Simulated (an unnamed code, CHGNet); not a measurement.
Equilibrium volume per atom of AlB2-type AlB2 at several levels of theory

No measured value is used here.

```tsv
level (code)	value (Å³/atom)
CHGNet-r²SCAN	8.66
LDA (unnamed code)	8.25
PBE (unnamed code)	___
r²SCAN (unnamed code)	8.45
HSE06 (unnamed code)	8.46
```

Question: What belongs in the gaps?

Answer: 
- PBE (unnamed code), value (Å³/atom): 8.59

HSE06: exact exchange on metals is sensitive to the k mesh and can open a false gap. Cutoffs and k meshes differ between the levels. The unnamed code's density-functional and Hartree–Fock values are scalar-relativistic unless marked +SOC, with PAW data made under PBE.

Machine-learned potentials (CHGNet-r²SCAN) are trained on DFT data: a solid inside that data is no test of them.
